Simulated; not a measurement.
Base system: TaN in the rock salt structure (space group Fm-3m, No. 225; a = 4.396 Å).

The other end (x = 1) is VN in the rock salt structure (space group Fm-3m, No. 225; ferromagnetic): 8.65 Å³/atom, gap zero.

Calculations: unnamed code, r2SCAN, PAW, cutoff 500 eV, spin-orbit coupling left out, earlier PAW set.

V replaces a fraction x of Ta; each row is one arrangement (x, atoms in the cell, starting space group or random), fully relaxed.

One change was made to it. Results:

| quantity | base | after |
|---|---|---|
| deviation of the volume from the linear (Vegard-type) interpolation | – | +3.2 % |
| shortest interatomic distance | 2.198 Å | 2.045 Å |
| largest site moment | 0.00 μB | 1.58 μB |
| mixing energy (to 0.01 eV only: unlike meshes or grids) | – | -0.09 eV/atom |

Problem. What was done to the base?
(A) x(V) = 0.25, 8 atoms, P4/mmm
(B) x(V) = 0.333, 6 atoms, I4/mmm
(C) x(V) = 0.25, 8 atoms, C2/m

Solution. B, x(V) = 0.333, 6 atoms, I4/mmm. For comparison, the deviation of the volume from the linear in the other runs: x(V) = 0.25, 8 atoms, C2/m gives +2.7 %; x(V) = 0.25, 8 atoms, P4/mmm gives +2.3 %.

The magnetic state is the one reached from the starting moments; the real material's order can differ, and small cells can't hold many antiferromagnetic ones. These are small ordered cells, not random alloys; other orderings at the same x differ. Whether these cells are dynamically stable was not tested. Starting moments died away, wholly or in part, for Ta → V; another magnetic solution may exist. Spin-polarised in the final run: Ta2VN3, VN and Ta3VN4; the other runs are not. This is not the structure that TaN has at room temperature and ambient pressure.
